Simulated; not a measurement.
Consider a periodic stack without vacuum, rock-salt HfN (0 0 1) on zinc-blende CdTe (0 0 1) (film strained to the substrate, started from cuts of the bulks and a machine-learned relaxation; slabs Cd4Te4 and Hf8N8, which can lie off the formulas): substrate slab Cd4Te4, film Hf8N8, surface cells [[1, 0], [1, 1]] and [[0, -1], [2, 1]], film strained by +2.9 and +2.9 %, outermost planes Te/Cd and HfN/HfN as cut, which need not be the usual terminations and can put a slab off its formula. Its relaxed structure:

```
CELL_PARAMETERS angstrom
      4.68091     0.00052    -0.03801
      0.00021     4.68026     0.11203
      0.58688     1.74715    22.94176
ATOMIC_POSITIONS crystal
  Cd 0.91501 0.06193 0.28391
  Cd 0.42849 0.63192 0.13892
  Cd 0.28978 0.93670 0.52556
  Cd 0.39290 0.48991 0.42991
  Te 0.92049 0.59677 0.21324
  Te 0.41860 0.16736 0.06948
  Te 0.88317 0.44554 0.50790
  Te 0.40770 0.02548 0.35804
  Hf 0.45088 0.34672 0.74590
  Hf 0.95088 0.84657 0.74660
  Hf 0.95891 0.39622 0.64561
  Hf 0.46755 0.89601 0.64818
  Hf 0.43323 0.24950 0.94404
  Hf 0.93278 0.75242 0.93895
  Hf 0.94155 0.30025 0.84174
  Hf 0.44037 0.79897 0.84224
  N  0.95167 0.34950 0.74030
  N  0.45004 0.84850 0.74198
  N  0.46177 0.39292 0.64903
  N  0.95064 0.89418 0.64982
  N  0.93260 0.25347 0.93822
  N  0.43284 0.74989 0.93980
  N  0.44093 0.29711 0.84711
  N  0.94148 0.79692 0.84778
```

The structure was relaxed first with a machine-learned potential and then with PBE, and is one local minimum, with the in-plane cell held and forces under 0.04 eV/Å; the film can end far from its bulk form.

Computed with PBE (plane waves to 420 eV, PAW). Spin–orbit coupling is left out; the runs are not spin-polarised. Its k-point mesh 7×7×1, Fermi–Dirac width 0.05 eV.

Task: From the relaxed structure above, work out the interface area, the period along the normal, the heights between the slabs and the metal–metal and Hf–Te contacts across the interfaces.

Result: 
- interface area: 21.9 Å²
- period: 22.90 Å
- heights between the nearest atoms of the two slabs at the two interfaces: 2.75 and 2.87 Å
- Cd–Hf contacts across the interfaces within 1.22 times the sum of covalent radii: 2, mean 3.40 Å
- Hf–Te contacts across the interfaces within 1.22 times the sum of covalent radii: 2, mean 3.03 Å
